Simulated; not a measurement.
```yaml
crystal:
  lattice:
    - [3.21696, 0.00000, 0.00000]
    - [-1.60848, 2.78597, 0.00000]
    - [0.00000, 0.00000, 26.24412]
  atoms:
    - { symbol: Ga, position: [0.00000, 0.00000, 0.99994] }
    - { symbol: N, position: [0.00000, 0.00000, 0.07504] }
    - { symbol: Ga, position: [0.66667, 0.33333, 0.09982] }
    - { symbol: N, position: [0.66667, 0.33333, 0.17499] }
    - { symbol: Ga, position: [0.33333, 0.66667, 0.19987] }
    - { symbol: N, position: [0.33333, 0.66667, 0.27503] }
    - { symbol: Ga, position: [0.00000, 0.00000, 0.29992] }
    - { symbol: N, position: [0.00000, 0.00000, 0.37508] }
    - { symbol: Ga, position: [0.66667, 0.33333, 0.39996] }
    - { symbol: N, position: [0.66667, 0.33333, 0.47511] }
    - { symbol: Ga, position: [0.33333, 0.66667, 0.50005] }
    - { symbol: N, position: [0.33333, 0.66667, 0.57514] }
    - { symbol: Ga, position: [0.66667, 0.33333, 0.59999] }
    - { symbol: N, position: [0.66667, 0.33333, 0.67509] }
    - { symbol: Ga, position: [0.33333, 0.66667, 0.69987] }
    - { symbol: N, position: [0.33333, 0.66667, 0.77503] }
    - { symbol: Ga, position: [0.00000, 0.00000, 0.79991] }
    - { symbol: N, position: [0.00000, 0.00000, 0.87506] }
    - { symbol: Ga, position: [0.66667, 0.33333, 0.90001] }
    - { symbol: N, position: [0.66667, 0.33333, 0.97509] }
```

Calculation: PBE (plane waves to 420 eV, PAW). Spin–orbit coupling is left out; PBE gaps are too small against experiment. Its k-point mesh 9×9×2, Fermi–Dirac width 0.01 eV.

Question: Which polytype is this, and how does it compare with the cubic form?

Answer: GaN 10H (hcccchhcch), stacking ACBACBCBAC, hexagonality 40 %, space group P3m1 (a stacking that need not occur in nature); -2.2 meV/atom against 3C, layer spacing over a = 0.8158 (ideal 0.8165).
